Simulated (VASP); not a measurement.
Sn: energy against the displacement of an atom

Sn (diamond, Fd-3m, 34.932 Å³/atom and stress up to 0.04 GPa in the relaxed cell, cube axes along x, y and z) under a displacement u of the Sn atom at (1.634, 1.634, 1.634) Å, one of 2 in the cell, and of all its periodic images, along (1, 1, 1). PBEsol in VASP (plane waves, PAW), 480 eV, 8×8×8 Γ-centred mesh, Methfessel-Paxton smearing 0.10 eV; the cell and the other atoms are held.

Here u stands for displacement and y for E less E0.

| displacement (Å) | E less E0 (meV/cell) |
|---|---|
| -0.070 | 19.0 |
| -0.040 | 6.3 |
| -0.020 | 1.5 |
| 0.000 | 0.0 |
| 0.020 | 1.4 |
| 0.040 | 5.5 |
| 0.070 | 16.0 |
| 0.180 | ? |

Taking a parabola for y over the 7 complete rows: Least squares gives y = 0.07 - 17.68·u + 3563.6·u². Residuals (row less fit): 0.23, -0.18, -0.35, -0.07, 0.26, 0.44, -0.29; standard error 0.37 (degrees of freedom: 4). Twice the quadratic coefficient is the force constant of this zone-centre displacement, 7.1 ± 0.1 eV/Å².

Q: What does the fit predict for y at u = 0.180, and how far is the calculated value from it?

A: y = 0.07 - 17.68 × 0.18 + 3563.6 × 0.18² = 112.35 meV/cell. The calculation gives 94.4 meV/cell, 17.95 meV/cell below the prediction (19.0 % of the calculated value). The row lies outside the fitted rows, so this is an extrapolation. From the scatter of the fitted rows alone, a prediction at this place has a standard error of 2.32 meV/cell, so the miss is 7.7 times that.

A polynomial of degree 3 through the 12 other runs of the series gives 92.8 there, so most of the miss is curvature that the fit leaves out. This level leaves no gap over 0.05 eV at displacement -0.070, -0.040, -0.020, 0.000, 0.020, 0.040, 0.070, 0.180 Å. Sn is here grey tin, stable below 13 °C. Rows are the converged runs of the series near zero and its far end; series whose fitted rows scatter by over a few per cent of the range, as at a crossing or softening among them, aren't shown in this form, nor equations of state whose B0' disagrees with the runs' pressures. Most that stay on the fit to the last digits aren't either.
